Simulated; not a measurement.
**AlN, response to strain**

Consider AlN in the wurtzite structure (space group P6_3mc, No. 186; a = 3.130 Å, c = 5.018 Å). Axes: x lies along a and z along c of the hexagonal cell.

Strains are applied to the cell and any free atomic positions relax; under biaxial strain the out-of-plane vector relaxes too; under stress the whole cell relaxes.

Calculations: PBE (plane waves to 420 eV, PAW, no spin-orbit coupling).

Notes on the quantities. pressure: mean of the normal stresses, compression positive.

```tsv
change	band gap	pressure	space group
base	4.03 eV	0.00 GPa	P6_3mc (No. 186)
biaxial strain −2.24 %, plane normal [001], relaxed out of plane	4.38 eV	7.28 GPa	P6_3mc (No. 186)
biaxial strain +0.66 %, plane normal [001], relaxed out of plane	3.90 eV	-1.91 GPa	P6_3mc (No. 186)
biaxial strain +2.26 %, plane normal [001], relaxed out of plane	3.59 eV	-6.11 GPa	P6_3mc (No. 186)
biaxial strain +3.07 %, plane normal [001], relaxed out of plane	3.43 eV	-8.00 GPa	P6_3mc (No. 186)
isotropic strain −1.36 %	4.39 eV	8.60 GPa	P6_3mc (No. 186)
isotropic strain +1.80 %	3.58 eV	-9.32 GPa	P6_3mc (No. 186)
uniaxial strain ε_yy = +3.83 %	3.61 eV	-6.98 GPa	Cmc2_1 (No. 36)
tensor shear ε_xz = +1.52 %	3.99 eV	0.01 GPa	Cc (No. 9)
uniaxial stress, 3 GPa compression along z	(withheld)	–	P6_3mc (No. 186)
```

Q: Complete the table.

A: 
- uniaxial stress, 3 GPa compression along z, band gap: 4.02 eV

Gaps are read on the SCF mesh and a high-symmetry path. Beyond what the load breaks, stability against distortions was not tested.

The program is a code for electronic structure.
